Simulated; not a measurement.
Data:

```xyz
8
Lattice="3.0757 0.0000 0.0000 -1.5378 2.6636 0.0000 0.0000 0.0000 10.0707" Properties=species:S:1:pos:R:3 pbc="T T T"
Si     1.5378     0.8879     9.4447
Si     0.0000     1.7757     4.4093
Si     0.0000     0.0000     6.9275
Si     0.0000     0.0000     1.8922
C      1.5378     0.8879     7.5510
C      0.0000     1.7757     2.5156
C      0.0000     0.0000     5.0400
C      0.0000     0.0000     0.0046
```

Space group of this cell: P6_3mc. The cell is taken as given.

Computed with r2SCAN (plane waves, PAW).

The current runs along the normal of the first two printed vectors; no spin-orbit coupling. Scaled by the factor s: all lengths (ions clamped). Meshes 12×12×4 and 12×12 across the current in all rows.

```
s     mean pressure (GPa)  slowest mid-gap decay constant κ (1/Å)
----  -------------------  --------------------------------------
0.98                 16.0                                       ?
1.00                  0.4                                   0.239
1.02                -11.7                                   0.229
```

Task: Take the slope of the slowest mid-gap decay constant κ against ln s from the two given rows, extrapolate to s = 0.98, and say what the run there gives.

Result: Slope = (0.229 − 0.239) / ln 1.02 = -0.505 1/Å. The line gives 0.239 + (-0.505) × ln 0.98 = 0.249 1/Å. The run gives about 0.245 1/Å, close to the line. Its κ is interpolated between energies 0.13 eV apart, and the slowest wavevector changes between them, so the small difference from the line is not resolved.
